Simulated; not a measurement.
Surface: beta-cristobalite SiO2(100) with geminal silanols, 2x2 cell, lowest Si atoms H-capped and held; cell 10.3 x 10.3 Å; in-plane lattice constant set by hand; about 5 Å thick over the host's atoms, 20 atoms held. Method: PBE-D3(BJ) (plane waves to 420 eV, PAW). Sampling: 1x1x1 k points. The slab states were run without spin polarisation. Results hold for this slab, coverage and mesh. Energies are static: no zero-point or thermal part. Each state was relaxed from one prepared geometry.

One H2O a cell is brought to the surface left by an earlier step (SiH4 exchanges a ligand with a surface O-H group and H2 forms), after H2 has left. Relaxed result near the molecule:

```
atom    x (Å)   y (Å)  z (Å)
------  -----  ------  -----
Si(2)   5.281  10.694  5.748
Si(3)   5.315   5.521  5.715
O(15)   0.592   6.768  4.824
O(19)   5.713   6.863  4.887
O(36)   1.535  10.394  6.592
H(37)   1.512   9.945  7.458
O(40)   1.406   5.071  6.734
H(41)   2.329   5.154  6.433
O(44)   4.074  11.029  6.792
H(45)   3.123  10.896  6.514
O(46)   6.633  10.313  6.622
H(47)   6.563   9.487  7.127
O(50)   4.075   5.838  6.724
Si(a0)  3.688   7.217  7.627
H(a2)   3.164   6.731  8.925
H(a3)   4.978   7.959  7.795
H(a4)   2.722   7.969  6.796
O(b0)   2.972   9.546  8.860
H(b1)   3.052   9.760  9.802
H(b2)   3.558  10.176  8.379
```

Task: What is the adsorption energy against the free H2O and the slab before, and how much of it is dispersion?

Result: -0.51 eV (negative: bound); the D3 term gives -0.15 eV of it. Its closest contacts to the rest of the cell: H(b2)...O(44) 1.87 Å, H(b2)...H(45) 2.05 Å, O(b0)...H(37) 2.06 Å.

The cristobalite slab is an idealised model of a hydroxylated silica surface, not a relaxed bulk phase.
